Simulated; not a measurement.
An input (PBE (PAW, spin-orbit coupling left out)):

Input:
```yaml
crystal:
  lattice:
    - [5.5986890608, 0, 0]
    - [0, 3.6231153141, 0]
    - [0, 0, 6.3218956006]
  atoms:
    - { symbol: Ir, position: [0.0020557849, 0.25, 0.2085752907] }
    - { symbol: Ir, position: [0.5020557849, 0.25, 0.2914247093] }
    - { symbol: Ir, position: [0.9979442151, 0.75, 0.7914247093] }
    - { symbol: Ir, position: [0.4979442151, 0.75, 0.7085752907] }
    - { symbol: Ge, position: [0.1931811174, 0.25, 0.5796877654] }
    - { symbol: Ge, position: [0.6931811174, 0.25, 0.9203122346] }
    - { symbol: Ge, position: [0.8068188826, 0.75, 0.4203122346] }
    - { symbol: Ge, position: [0.3068188826, 0.75, 0.0796877654] }
basis: { ecutwfc: 420, ecutrho_ratio: 4, xc_grid: 2, fft_grid_basis: typed }
kpoints: { mp_grid: { grid: [9, 13, 8] } }
hamiltonian:
  xc: pbe
  dispersion: none
  pseudopotentials: { kind: paw }
scf: { occupations: { method: fermi_dirac, width: 0.05 }, convergence: { dr2_threshold: 0.0000000008 } }
output: { forces: true, stress: true }
checkpoint: { write: state.ck, write_every: 1000 }
```

Problem. Which symmetry and how many k-points will the program report, and about how many plane waves at Γ?

Solution. Space group Pnma (ITA 62) with 8 operations, k-points 175 of 936, and 2483 plane waves at Γ.

Stability against distortions was not tested. All final runs are without spin polarisation. The cell was made from PtGe by this change: Pt → Ir; the result is a model cell.
